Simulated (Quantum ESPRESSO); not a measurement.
A self-consistent single point of MnO2 (P4_2/mnm, 6 atoms in the cell) with Quantum ESPRESSO.

Method: PBE, SSSP 1.1.2 efficiency (PBE) pseudopotentials (plane waves; Quantum ESPRESSO).

The change in words: lattice scaled by 0.98. Reference geometry:
```xyz
6
Lattice="4.4444 0.0000 0.0000 0.0000 4.4444 0.0000 0.0000 0.0000 2.8958" Properties=species:S:1:pos:R:3 pbc="T T T"
Mn     0.0000     0.0000     0.0000
Mn     2.2222     2.2222     1.4479
O      1.3552     1.3552     0.0000
O      3.0892     3.0892     0.0000
O      0.8670     3.5774     1.4479
O      3.5774     0.8670     1.4479
```
Moments meant for the start (each program seeds them in its own way; μB, in the order of the atoms Mn Mn O O O O): 4.0 4.0 0.0 0.0 0.0 0.0.

Reference input (self-consistent single point, DFT, PBE, plane waves, SSSP 1.1.2 efficiency (PBE) pseudopotentials): ecutwfc = 55 Ry; ecutrho = 440 Ry; occupations = smearing; smearing = gaussian; degauss = 0.019992 Ry; nspin = 2; potentials = {Mn: mn_pbe_v1.5.uspp.F.UPF, O: O.pbe-n-kjpaw_psl.0.1.UPF}; K_POINTS = automatic 5 5 7 0 0 0; conv_thr = 1e-10 Ry; mixing_beta = 0.2. This run's input differs from it in these lines:

```diff
@@ -11,4 +11,4 @@
   ibrav = 6
-  celldm(1) = 8.3987441417
-  celldm(3) = 0.651546972116
+  celldm(1) = 8.2307701659
+  celldm(3) = 0.651546904904
   nat = 6
@@ -32,7 +32,7 @@
 Mn    0.0000000000    0.0000000000    0.0000000000
-Mn    2.2222120000    2.2222120000    1.4478755000
-O     1.3551937661    1.3551937661    0.0000000000
-O     3.0892302339    3.0892302339    0.0000000000
-O     0.8670182339    3.5774057661    1.4478755000
-O     3.5774057661    0.8670182339    1.4478755000
+Mn    2.1777680000    2.1777680000    1.4189180000
+O     1.3280900371    1.3280900371    0.0000000000
+O     3.0274459629    3.0274459629    0.0000000000
+O     0.8496779629    3.5058580371    1.4189180000
+O     3.5058580371    0.8496779629    1.4189180000
 K_POINTS {automatic}
```

Output, abridged:

```
     Self-consistent Calculation

     iteration #  1     ecut=    55.00 Ry     beta= 0.20

---- Real-time Memory Report at c_bands before calling an iterative solver
           227 MiB given to the printing process from OS
           107 MiB allocation reported by mallinfo(arena+hblkhd)
------------------

     total energy              =    -588.68326752 Ry
     estimated scf accuracy    <       4.59097826 Ry

     total magnetization       =     6.00 Bohr mag/cell
     absolute magnetization    =     6.16 Bohr mag/cell

     iteration #  2     ecut=    55.00 Ry     beta= 0.20

   [... lines left out ...]

---- Real-time Memory Report at c_bands before calling an iterative solver
           345 MiB given to the printing process from OS
           171 MiB allocation reported by mallinfo(arena+hblkhd)
------------------

     Magnetic moment per site  (integrated on atomic sphere of radius R)
     atom   1 (R=0.176)  charge= 11.6015  magn=  2.3302
     atom   2 (R=0.176)  charge= 11.6015  magn=  2.3302
     atom   3 (R=0.176)  charge=  5.1903  magn=  0.0969
     atom   4 (R=0.176)  charge=  5.1903  magn=  0.0969
     atom   5 (R=0.176)  charge=  5.1903  magn=  0.0969
     atom   6 (R=0.176)  charge=  5.1903  magn=  0.0969
     End of self-consistent calculation

     the Fermi energy is    11.5946 ev

!    total energy              =    -589.22820710 Ry
     estimated scf accuracy    <          7.7E-12 Ry
     smearing contrib. (-TS)   =      -0.00336476 Ry
     internal energy E=F+TS    =    -589.22484234 Ry

      -> PAW hartree energy AE =     108.20291282 Ry
      -> PAW hartree energy PS =    -107.68581948 Ry
      -> PAW xc energy AE      =     -67.28398476 Ry
      -> PAW xc energy PS      =      28.70806787 Ry
      -> total E_H with PAW    =     157.31795251 Ry
      -> total E_XC with PAW   =    -121.45023961 Ry

     total magnetization       =     5.88 Bohr mag/cell
     absolute magnetization    =     6.02 Bohr mag/cell

     convergence has been achieved in  26 iterations

     Forces acting on atoms (cartesian axes, Ry/au):

   [... lines left out ...]

     Total force =     0.012632     Total SCF correction =     0.000003

          total   stress  (Ry/bohr**3)                   (kbar)     P=      142.95
   0.00096296   0.00000000   0.00000000          141.66        0.00        0.00
   0.00000000   0.00096296   0.00000000            0.00      141.66        0.00
   0.00000000   0.00000000   0.00098936            0.00        0.00      145.54

   JOB DONE.
```

The run converged in 26 iterations. Against the reference run the free energy rises by 23.2 meV/atom, the pressure goes from -1.01 to 14.30 GPa, the largest force goes from 0.102 to 0.162 eV/Å and the size of the net moment hardly changes (1.00 to 0.98 μB/atom).

The starting cell comes from a database of computed structures (which also holds hypothetical and non-ambient phases and stackings), without a prior relaxation at this level. Its lattice was rescaled by a random factor within 2.5 % of one. For this run, on top of that: lattice scaled by 0.98. The magnetic order is the one reached from the typed start; others were not searched systematically. With a pressure of about 14 GPa the cell is away from its equilibrium volume at this level.
